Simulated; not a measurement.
Partial pair distribution functions of a relaxed model of amorphous Hf18O38Si, broadened by 0.06 Å; density 8.46 g/cm³. Method: PBE, scalar-relativistic without spin-orbit coupling (plane waves to 420 eV, PAW).

Preparation: random packing, a CHGNet melt and quench, and a DFT relaxation. O atoms were pushed apart under 1.9 Å during the dynamics, to hinder bonds among them. The hot cell started wider than the set density and was brought back towards it in steps. It is the lowest in DFT energy of 2 quenches. It is a model cell: composition and starting density were chosen by hand, and all elements were melted together. No dispersion term was used. Its density started from a set value of 8.61 and ended at 8.46 g/cm³. The quench (nominally 380 K/ps over its main leg) was far faster than any real one, so the model tends to hold more defects than a real film. Values belong to this one cell and scatter from quench to quench. Volume and shape were free in the relaxation.

```tsv
r (Å)	g Hf-O	g O-Si	g Hf-Hf	g O-O
1.45	0.00	0.01	0.00	0.00
1.55	0.00	1.07	0.00	0.00
1.65	0.00	8.72	0.00	0.00
1.75	0.01	7.81	0.00	0.00
1.85	0.38	5.32	0.00	0.00
1.95	2.80	2.62	0.00	0.00
2.05	7.31	0.17	0.00	0.00
2.15	6.82	0.00	0.00	0.00
2.25	2.72	0.00	0.00	0.01
2.35	0.82	0.00	0.00	0.28
2.45	0.28	0.00	0.00	0.79
2.55	0.20	0.00	0.00	1.75
2.65	0.07	0.00	0.00	2.15
2.75	0.14	0.00	0.00	2.37
2.85	0.08	0.00	0.00	2.80
2.95	0.12	0.00	0.02	1.99
3.05	0.22	0.00	0.57	1.37
3.15	0.43	0.00	1.48	0.96
3.25	0.28	0.00	2.35	1.21
3.35	0.49	0.28	3.13	1.11
3.45	0.63	1.63	2.25	0.90
3.55	0.65	0.91	2.29	0.77
3.65	0.50	1.37	2.22	0.67
3.75	0.75	1.67	1.90	0.98
3.85	0.72	0.67	1.48	0.94
3.95	0.88	0.70	1.57	0.96
4.05	0.90	1.44	1.42	0.99
4.15	1.22	2.16	1.14	1.08
4.25	1.80	2.53	0.48	0.85
4.35	1.90	1.90	0.57	0.57
4.45	1.69	0.91	0.33	0.40
```

Within 2.62 Å each Hf has 6.06 O neighbours on average.
